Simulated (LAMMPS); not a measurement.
System: a melt made from W (bcc), 16000 atoms, at 4060 K and 0 GPa, brought to that temperature within a few picoseconds.

Computed with classical MD, pair style meam, file library.meam (library.meam-W); code LAMMPS.

| t (ps) | Green-Kubo integral (mPa s) |
|---|---|
| 0.002000 | 0.394 |
| 0.004000 | 0.646 |
| 0.006000 | 0.885 |
| 0.008000 | 1.11 |
| 0.01000 | 1.32 |
| 0.01200 | 1.52 |
| 0.01600 | 1.89 |
| 0.02000 | 2.21 |
| 0.02400 | 2.49 |
| 0.02800 | 2.75 |
| 0.03600 | 3.19 |
| 0.04400 | 3.54 |
| 0.05200 | 3.83 |
| 0.06400 | 4.15 |
| 0.07800 | 4.40 |
| 0.09400 | 4.56 |
| 0.1140 | 4.75 |
| 0.1400 | 5.02 |
| 0.1700 | 5.35 |
| 0.2060 | 5.73 |
| 0.2500 | 5.98 |
| 0.3040 | 6.12 |
| 0.3680 | 6.51 |
| 0.4460 | 6.63 |
| 0.5420 | 6.64 |
| 0.6580 | 6.71 |
| 0.7980 | 6.57 |
| 0.9680 | 6.60 |
| 1.174 | 6.27 |
| 1.426 | 5.78 |
| 1.730 | 5.48 |
| 2.098 | 6.15 |
| 2.546 | 6.44 |
| 3.088 | 5.11 |
| 3.748 | 5.03 |

State found: liquid.

Problem. From these data, give the shear viscosity (Green-Kubo).

Solution. The viscosity is the plateau of the integral. shear viscosity (Green-Kubo): 5.9 ± 0.8 mPa s.

Caution: the potential MEAM library.meam-W is a first-neighbour MEAM set with a 4 Å cutoff, used here without a parameter file and away from the static properties it was fitted to. Caution: a run this short can hold a crystal over, or a liquid under, the potential's own melting point, which these runs don't give.
